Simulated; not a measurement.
# What uniaxial strain ε_zz = +2.50 % does to ZrC

Take ZrC in the rock salt structure (space group Fm-3m, No. 225; a = 4.709 Å; relaxed with 0.1 eV smearing) as the base. Axes: x, y, z lie along the cube axes.

The change: uniaxial strain ε_zz = +2.50 %, all other strain components held at zero; the atoms relax in the strained cell.

Calculations: PBE, PAW, 420 eV (no SOC). Settings: 21×21×21 k-points, 0.1 eV Fermi–Dirac smearing.

| quantity | base | changed | shift |
|---|---|---|---|
| volume per atom | 13.05 Å³ | 13.38 Å³ | +0.33 Å³ |
| shortest interatomic distance | 4.449 bohr | 4.449 bohr | 0.000 bohr |
| energy relative to the base (free energy F) | 0 meV/atom | +11 meV/atom | +11 meV/atom |
| pressure (mean of the normal stresses, compression positive) | 0.0 GPa | -5.0 GPa | -5.0 GPa |
| band gap | zero | zero | – |
| stress (xx, yy, zz, yz, xz, xy; compression positive) | – | (-2.5, -2.5, -10.0, 0.0, 0.0, 0.0) GPa | – |

Cost of the whole job for the changed cell (relaxation, final SCF and bands): very roughly 30 core-seconds.

Stability against distortions was not tested. The final runs are not spin-polarised.
